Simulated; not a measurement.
Structure of amorphous W16Si32 (periodic cell):

```
WSi2
1.0
    9.10657     0.02399     0.13983
    0.02399     9.21822     0.15176
    0.13983     0.15176     8.73416
W Si
16 32
Direct
  0.73811   0.99706   0.29969
  0.13976   0.01526   0.86223
  0.88571   0.04123   0.61185
  0.26903   0.03403   0.19412
  0.22119   0.97343   0.53271
  0.97870   0.18099   0.12154
  0.84501   0.43794   0.95451
  0.37561   0.44045   0.78803
  0.53810   0.44607   0.09228
  0.20908   0.70867   0.78045
  0.46235   0.14965   0.91712
  0.72258   0.75444   0.04086
  0.86465   0.36134   0.63616
  0.45899   0.72159   0.61056
  0.64416   0.68483   0.35649
  0.48828   0.21158   0.31202
  0.23370   0.60891   0.49998
  0.61084   0.48441   0.57902
  0.16150   0.78309   0.30422
  0.85925   0.25523   0.36985
  0.08104   0.46452   0.77956
  0.68334   0.97753   0.84281
  0.63083   0.33887   0.81927
  0.27138   0.54904   0.03232
  0.69187   0.20578   0.08830
  0.90035   0.17199   0.85522
  0.23774   0.81581   0.03587
  0.22011   0.22889   0.37519
  0.45495   0.70610   0.14729
  0.66158   0.17616   0.53822
  0.39936   0.20495   0.61910
  0.01270   0.00895   0.34709
  0.00291   0.80045   0.63106
  0.20988   0.25522   0.96247
  0.06736   0.43307   0.42765
  0.11216   0.20885   0.65093
  0.86181   0.61601   0.51862
  0.96000   0.68014   0.89977
  0.53980   0.96457   0.10646
  0.05084   0.44183   0.14474
  0.39610   0.94059   0.75775
  0.69177   0.86500   0.57119
  0.46309   0.91133   0.37735
  0.43522   0.47315   0.37407
  0.91493   0.94032   0.01380
  0.58405   0.63079   0.84587
  0.77591   0.48198   0.22980
  0.89927   0.76415   0.26387
```

Computed with PBE, scalar-relativistic without spin-orbit coupling (plane waves to 420 eV, PAW). Neutral PBE cell, a single point on the relaxed geometry, which sets pressure and energy: sampling: a 2×2×2 Γ-centred mesh; Fermi-Dirac width 0.1 eV; no spin polarisation.

A CHGNet melt-quench gave the starting glass, which DFT then relaxed. The hot cell started wider than the set density and was brought back towards it in steps. It is the lowest in DFT energy of 2 quenches. It is a model cell: composition and starting density were chosen by hand, and all elements were melted together. No dispersion term was used. Its density started from a set value of 8.82 and ended at 8.70 g/cm³. The quench (nominally 200 K/ps over its main leg) was far faster than any real one, so the model tends to hold more defects than a real film. One small periodic cell is one sample of the glass; other quenches scatter about these values. Volume and shape were free in the relaxation.

### Question
Give the pressure, the energy against reference phases and the spacing of the highest filled and lowest empty levels.

### Answer

The pressure on a 2×2×2 Γ-centred mesh is 1.1 kbar and the largest force and stress component on that mesh (the relaxation ran on one k-point at (1/4, 1/4, 1/4)) is 0.40 eV/Å and 0.4 GPa. The energy relative to tetragonal WSi2 (lowest mix at this level among the phases computed, not always the ambient ones) is 43.6 kJ/mol of atoms and there is no gap on a 2×2×2 Γ-centred mesh (PBE): counted by bands, the highest filled level lies about 0.06 eV above the lowest empty one, so the model is metallic.

Neighbours within W-W 3.88 Å, W-Si 3.28 Å, Si-Si 2.74 Å count as bonded.
